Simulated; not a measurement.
# What C → I does to SiC

The parent structure is SiC (space group P6_3mc, No. 186; a = 3.078 Å, c = 10.077 Å).

Now apply this change: I takes the place of C on all its sites, then cell and atoms are relaxed.

Level of theory: r2SCAN, PAW, 500 eV (without spin-orbit coupling), earlier PAW set. Settings: 9×9×2 k-points, 0.05 eV Fermi–Dirac smearing, for the changed cell.

```tsv
quantity	base	changed	shift
density	3.22 g/cm³	4.06 g/cm³	+0.84 g/cm³
lattice parameter a	3.078 Å	4.032 Å	+0.954 Å
c/a ratio	3.274	4.468	+1.194
shortest interatomic distance	1.883 Å	2.427 Å	+0.5433 Å
band gap	2.60 eV	0.88 eV	-1.715 eV
gap character	indirect, Γ → M	direct at Γ	–
width of the top valence band	2.56 eV	2.14 eV	-0.42 eV
electron mass	–	1.5 mₑ along c, 0.15 mₑ across (at Γ)	–
valence-band top at Γ (three highest levels, from the VBM)	0.00, 0.00, -0.05 eV	0.00, 0.00, -0.15 eV	–
```

Spin-orbit coupling, missing from the scalar runs, can matter with I. Effective masses come from finite differences of ±0.01 Å⁻¹. Whether these cells are dynamically stable was not tested. As relaxed here, SiI is a hypothetical phase, not in the database extracts checked. SiI left the parent's structure type on relaxing, though it kept the space group: each Si now bonds to three Si and one I, which makes buckled silicon sheets capped by iodine on both sides. The shortest distance is therefore Si–C in the base and Si–Si in the changed cell. No dispersion correction was used, so the spacing between sheets, and with it c/a and the density, is less certain.
